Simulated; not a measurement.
Cell and atoms of amorphous gallium oxide (Ga28O42):

```yaml
crystal:
  lattice:
    - [9.10060, -0.01121, 0.22785]
    - [-0.01121, 9.93297, 0.13412]
    - [0.22785, 0.13412, 10.07592]
  atoms:
    - { symbol: Ga, position: [0.72289, 0.70826, 0.59489] }
    - { symbol: Ga, position: [0.87808, 0.91908, 0.36505] }
    - { symbol: Ga, position: [0.56602, 0.42451, 0.70580] }
    - { symbol: Ga, position: [0.74611, 0.45437, 0.98622] }
    - { symbol: Ga, position: [0.84413, 0.17844, 0.88901] }
    - { symbol: Ga, position: [0.59050, 0.32974, 0.25127] }
    - { symbol: Ga, position: [0.86112, 0.38945, 0.41017] }
    - { symbol: Ga, position: [0.21078, 0.49433, 0.80437] }
    - { symbol: Ga, position: [0.23936, 0.90226, 0.18713] }
    - { symbol: Ga, position: [0.08088, 0.16634, 0.31754] }
    - { symbol: Ga, position: [0.68980, 0.92560, 0.85495] }
    - { symbol: Ga, position: [0.42244, 0.37346, 0.99494] }
    - { symbol: Ga, position: [0.73512, 0.14659, 0.59916] }
    - { symbol: Ga, position: [0.19593, 0.21326, 0.01584] }
    - { symbol: Ga, position: [0.69407, 0.73228, 0.13107] }
    - { symbol: Ga, position: [0.07897, 0.70114, 0.43730] }
    - { symbol: Ga, position: [0.37559, 0.69064, 0.64573] }
    - { symbol: Ga, position: [0.11223, 0.19522, 0.60509] }
    - { symbol: Ga, position: [0.91503, 0.70603, 0.86604] }
    - { symbol: Ga, position: [0.73621, 0.06845, 0.16614] }
    - { symbol: Ga, position: [0.41350, 0.10310, 0.74461] }
    - { symbol: Ga, position: [0.52381, 0.01868, 0.40213] }
    - { symbol: Ga, position: [0.16526, 0.42665, 0.39302] }
    - { symbol: Ga, position: [0.92941, 0.43910, 0.68565] }
    - { symbol: Ga, position: [0.39772, 0.80796, 0.94320] }
    - { symbol: Ga, position: [0.10501, 0.97951, 0.88194] }
    - { symbol: Ga, position: [0.24629, 0.94750, 0.50131] }
    - { symbol: Ga, position: [0.40362, 0.60108, 0.22646] }
    - { symbol: O, position: [0.56947, 0.23620, 0.68316] }
    - { symbol: O, position: [0.20535, 0.77231, 0.56693] }
    - { symbol: O, position: [0.25375, 0.58764, 0.36078] }
    - { symbol: O, position: [0.81310, 0.06216, 0.74772] }
    - { symbol: O, position: [0.40374, 0.05303, 0.55428] }
    - { symbol: O, position: [0.41694, 0.40376, 0.17976] }
    - { symbol: O, position: [0.71393, 0.06937, 0.98776] }
    - { symbol: O, position: [0.00125, 0.51665, 0.48813] }
    - { symbol: O, position: [0.07102, 0.04621, 0.48092] }
    - { symbol: O, position: [0.73810, 0.88177, 0.23002] }
    - { symbol: O, position: [0.20975, 0.12118, 0.17966] }
    - { symbol: O, position: [0.02701, 0.58284, 0.77494] }
    - { symbol: O, position: [0.22048, 0.26118, 0.44803] }
    - { symbol: O, position: [0.60300, 0.60236, 0.23598] }
    - { symbol: O, position: [0.53684, 0.74338, 0.54788] }
    - { symbol: O, position: [0.70853, 0.00982, 0.48055] }
    - { symbol: O, position: [0.90024, 0.08814, 0.27089] }
    - { symbol: O, position: [0.72914, 0.32076, 0.11160] }
    - { symbol: O, position: [0.59632, 0.80793, 0.99200] }
    - { symbol: O, position: [0.87949, 0.76492, 0.47834] }
    - { symbol: O, position: [0.21904, 0.41280, 0.97737] }
    - { symbol: O, position: [0.01593, 0.35129, 0.28634] }
    - { symbol: O, position: [0.95620, 0.86821, 0.92921] }
    - { symbol: O, position: [0.89600, 0.26931, 0.56491] }
    - { symbol: O, position: [0.49259, 0.94169, 0.80214] }
    - { symbol: O, position: [0.82758, 0.61914, 0.02212] }
    - { symbol: O, position: [0.25550, 0.94157, 0.99657] }
    - { symbol: O, position: [0.07289, 0.83651, 0.29694] }
    - { symbol: O, position: [0.73747, 0.51633, 0.63890] }
    - { symbol: O, position: [0.38023, 0.20518, 0.91717] }
    - { symbol: O, position: [0.31079, 0.68920, 0.82592] }
    - { symbol: O, position: [0.36101, 0.92201, 0.33796] }
    - { symbol: O, position: [0.32910, 0.73454, 0.12031] }
    - { symbol: O, position: [0.66651, 0.36565, 0.41058] }
    - { symbol: O, position: [0.56369, 0.46731, 0.89525] }
    - { symbol: O, position: [0.83540, 0.35829, 0.84639] }
    - { symbol: O, position: [0.37784, 0.49382, 0.66913] }
    - { symbol: O, position: [0.02833, 0.14299, 0.95209] }
    - { symbol: O, position: [0.76480, 0.77095, 0.76068] }
    - { symbol: O, position: [0.11289, 0.34871, 0.70992] }
    - { symbol: O, position: [0.56799, 0.13699, 0.25780] }
    - { symbol: O, position: [0.19731, 0.06336, 0.72863] }
```

Methods: PBE, scalar-relativistic without spin-orbit coupling; r2SCAN, scalar-relativistic without spin-orbit coupling. Neutral PBE cell, which sets geometry, pressure and energy: sampling: a 2×2×2 Γ-centred mesh; Fermi-Dirac width 0.02 eV; no spin polarisation.

The cell was made by melting and quenching with the CHGNet potential and then relaxed with DFT. O atoms were pushed apart under 1.9 Å during the dynamics, to hinder bonds among them. The hot cell started wider than the set density and was brought back towards it in steps. It is the lowest in DFT energy of 2 quenches. It is a model cell: composition and starting density were chosen by hand, and all elements were melted together. No dispersion term was used. A short ab initio anneal came between quench and relaxation. Its density started from a set value of 4.73 and ended at 4.79 g/cm³. Cooling (nominally 350 K/ps over its main leg) ran many orders faster than in experiment, which tends to leave more defects and strain. A cell of this size samples the disorder only roughly. Volume and shape were free in the relaxation.

Question: Give the pressure, the energy against reference phases and the spacing of the highest filled and lowest empty levels.

Answer: 
| Quantity | Result |
|---|---|
| Pressure on a 2×2×2 Γ-centred mesh | 0.07 GPa |
| Largest force and stress component on that mesh (the relaxation ran on the zone centre alone) | 0.09 eV/Å and 0.1 GPa |
| Energy relative to beta Ga2O3 (lowest mix at this level among the phases computed, not always the ambient ones) | 0.139 eV/atom |
| Level gap on a 2×2×2 Γ-centred mesh (PBE) | 1.75 eV |
| Level gap at the zone centre (PBE) | 1.74 eV |
| Level gap at the zone centre (r2SCAN) | 2.28 eV |
| Distance between the nearest levels spread over more than a fifth of the atoms or a third of the atoms of their main element (six at least) (PBE, zone centre) | 1.95 eV |

Question: At PBE and the zone centre, how localised are the states just below and above the Fermi level (participation number: the atoms over which a state spreads)?

Answer: The highest filled state is spread over 6.0 atoms' worth, largest on O43, with weights by element (charge in smoothed Voronoi cells) O 0.95, Ga 0.05. The lowest empty state is spread over 64.8 atoms' worth, largest on Ga3, with weights by element (charge in smoothed Voronoi cells) O 0.54, Ga 0.46.

At PBE the levels at the filled edge of the gap are localised (band-tail or defect states).

Neighbours within Ga-Ga 2.68 Å, Ga-O 2.32 Å, O-O 1.58 Å count as bonded. Two cations that share two anions don't count as bonded, nor two that share one unless they lie closer than Ga-Ga 2.61 Å.
